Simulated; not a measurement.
Given:

```yaml
crystal:
  lattice:
    - [2.55794, 5.11587, 2.55794]
    - [2.55794, -5.11587, 2.55794]
    - [5.11587, 2.55794, -2.55794]
  atoms:
    - { symbol: Al, position: [0.13482, 0.49719, 0.72085] }
    - { symbol: Zr, position: [0.04372, 0.98634, 0.95044] }
    - { symbol: Zr, position: [0.35581, 0.04058, 0.30199] }
    - { symbol: Zr, position: [0.68382, 0.99156, 0.66025] }
    - { symbol: Zr, position: [0.46829, 0.53053, 0.03718] }
    - { symbol: Zr, position: [0.82914, 0.51200, 0.33226] }
    - { symbol: O, position: [0.63223, 0.62030, 0.67740] }
    - { symbol: O, position: [0.41394, 0.16283, 0.98033] }
    - { symbol: O, position: [0.61545, 0.17227, 0.42575] }
    - { symbol: O, position: [0.04040, 0.01205, 0.63395] }
    - { symbol: O, position: [0.83509, 0.57316, 0.99926] }
    - { symbol: O, position: [0.19612, 0.68595, 0.26895] }
    - { symbol: O, position: [0.30000, 0.80015, 0.72051] }
    - { symbol: O, position: [0.12070, 0.35098, 0.96545] }
    - { symbol: O, position: [0.37390, 0.41587, 0.39878] }
    - { symbol: O, position: [0.92039, 0.35206, 0.58959] }
    - { symbol: O, position: [0.64863, 0.90829, 0.02447] }
    - { symbol: O, position: [0.89395, 0.89331, 0.30318] }
```

Spin-polarised, with starting moments of sign Al+ Zr0 Zr0 Zr0 Zr0 Zr0 O+ O0 O0 O+ O+ O+ O+ O+ O+ O+ O0 O0.

All numbers come from PBE (PAW; 420 eV plane waves; no spin-orbit coupling). Γ-centred 5×4×5 mesh, Fermi–Dirac width 0.01 eV.

### Question
What total moment of the cell does the calculation give?

### Answer
1.0 μB.

### Question
What gap of the supercell does the calculation give?

### Answer
0.37 eV.

### Question
What pressure does the calculation give?

### Answer
4.4 GPa.

Other magnetic orders, which the real material may have, were not ruled out. The cell is small, so the values are those of an ordered compound at a high defect concentration; dilute-limit values will differ. Starting moments died away, wholly or in part, for Al on a Zr site; another magnetic solution may exist. The cell was made from ZrO$_{2}$ in the fluorite structure (space group Fm-3m, No. 225) by this change: Al on a Zr site. The defect cell is spin-polarised and ends with 1.0 μB. This is not the structure that ZrO2 has at room temperature and ambient pressure.
